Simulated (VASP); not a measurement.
## KCl: band gap against strain

KCl (rock salt, Fm-3m, 30.535 Å³/atom and stress up to 0.03 GPa in the relaxed cell, cube axes along x, y and z) under a strain ε along a cube axis (axis z), the other axes held. PBEsol in VASP (plane waves, PAW), 480 eV, 8×8×8 Γ-centred mesh, Gaussian smearing 0.05 eV; ions are relaxed, or left where forces stay under 0.02 eV/Å, within the symmetry of each cell. Gaps are the smallest on the run's k-mesh, which can miss an edge that lies off it, without spin-orbit coupling; in all rows the valence edge lies at Γ and the conduction edge at Γ.

Here s stands for strain and Eg for gap.

| strain (%) | gap (eV) |
|---|---|
| -3.00 | ? |
| -1.50 | 5.125 |
| -1.00 | 5.113 |
| -0.50 | 5.099 |
| 0.00 | 5.086 |

The 4 complete rows are fitted with a straight line, Eg against s. Means: s -0.75000, Eg 5.1058. About the means, the sum of products is -0.032750 and the sum of squares of s is 1.2500; the slope is their ratio. Least squares gives Eg = 5.0861 - 0.02620·s. Residuals (row less fit): -0.0004, 0.0007, -0.0002, -0.0001; standard error 0.0006 (degrees of freedom: 2). Over these rows the gap moves by -2.62 ± 0.05 eV per unit strain.

Predict the withheld Eg at s = -3.00 from the fit, and compare with the calculation.

Eg = 5.0861 - 0.02620 × (-3.0) = 5.1647 eV. The calculation gives 5.161 eV, 0.0037 eV below the prediction (4.9 % of the range of Eg in the table). The row lies outside the fitted rows, so this is an extrapolation. The scatter of the fitted rows lies at the last printed digit.

A polynomial of degree 2 through the 6 other runs of the series gives 5.161 there, so most of the miss is curvature that the fit leaves out. Rows are the converged runs of the series near zero and its far end, less any whose ions stayed unrelaxed beside relaxed ones; series whose fitted rows scatter by over a few per cent of the range, as at a crossing or softening among them, aren't shown in this form. Most that stay on the fit to the last digits aren't either.
